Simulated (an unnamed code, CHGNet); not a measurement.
For NiAs-type CoSb, the machine-learned potential CHGNet 0.3.0 (trained on PBE and PBE+U data) gives:

```
Property               Value
-------------------  -------
lattice constant a   3.972 Å
lattice parameter c  5.091 Å
```

Q: What does r²SCAN in the unnamed code (PAW) give for the same quantities?

A: 
- lattice constant a: 3.848 Å (drops by 3.1 %)
- lattice parameter c: 5.154 Å (goes up by 1.2 %)

Changes are worked out from the printed values.

Unless a cell is named, each level is at its own relaxed cell (CHGNet 0.3.0 17.39, r²SCAN 16.53 Å³/atom).

The crystal itself was run without spin with r²SCAN; a magnetic state was not tried in these runs.

The unnamed code's density-functional and Hartree–Fock values are scalar-relativistic unless marked +SOC, with PAW data made under PBE.

The unnamed code is a quantum-chemistry and plane-wave program.
